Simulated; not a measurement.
Take BP in the zinc blende structure (space group F-43m, No. 216; a = 4.537 Å) as the base.

Calculations: r2SCAN (PAW, no spin-orbit coupling).

Before the change:

| Item | Value |
|---|---|
| Gap character | indirect, Γ → Γ–X (83 % along) |
| Smallest direct gap | 3.60 eV |
| Hole mass | 0.24, 0.24, 0.32 mₑ (at Γ) |
| Shortest interatomic distance | 1.964 Å |
| Density | 2.97 g/cm³ |

It is then changed as follows: every B is replaced by Al, then cell and atoms are relaxed.

Tabulated Pauling electronegativity and covalent radius: B 2.04, 0.84 Å; Al 1.61, 1.21 Å.

Problem. What does the calculation give for the gap character, smallest direct gap, hole mass, shortest interatomic distance and density after the change?

Solution. The gap character becomes indirect, Γ → X (base: indirect, Γ → Γ–X (83 % along)); the smallest direct gap goes up by 0.31 eV to 3.91 eV; the hole mass (degenerate bands, along [100]) becomes 0.22, 0.54, 0.54 mₑ (at Γ) (base: 0.24, 0.24, 0.32 mₑ (at Γ)); the shortest interatomic distance goes up by 0.408 Å, from 1.964 Å to 2.372 Å; the density falls by 0.63 g/cm³ to 2.34 g/cm³.

Effective masses come from finite differences of ±0.01 Å⁻¹. No phonon test of stability was made.
